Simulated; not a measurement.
The parent structure is ZnF₂ in the rutile structure (space group P4_2/mnm, No. 136; a = 4.717 Å, c = 3.129 Å). Axes: x, y, z lie along a, b, c of the conventional cell.

Computed with PBEsol, no spin-orbit coupling.

Strains are applied to the cell and any free atomic positions relax.

One change was made to it. Results:

```tsv
quantity	base	after
electron mass	0.40 mₑ along c, 0.44 mₑ across (at Γ)	0.40 mₑ along z, 0.44 mₑ across (at Γ)
shortest interatomic distance	2.027 Å	2.001 Å
energy relative to the base (free energy F)	0 meV/atom	+2.6 meV/atom
```

Question: What was done to the base?
A) uniaxial strain ε_xx = −0.60 %
B) uniaxial strain ε_xx = −2.40 %
C) uniaxial strain ε_xx = −3.00 %
D) uniaxial strain ε_xx = −1.20 %

Answer: B, uniaxial strain ε_xx = −2.40 %. For comparison, the energy relative to the base in the other runs: uniaxial strain ε_xx = −3.00 % gives +4.0 meV/atom; uniaxial strain ε_xx = −1.20 % gives +0.7 meV/atom; uniaxial strain ε_xx = −0.60 % gives +0.2 meV/atom.

The levels and masses belong to the bands next to the band gap. Masses are band curvatures over ±0.01 Å⁻¹ around the edge. Whether these cells are dynamically stable was not tested.
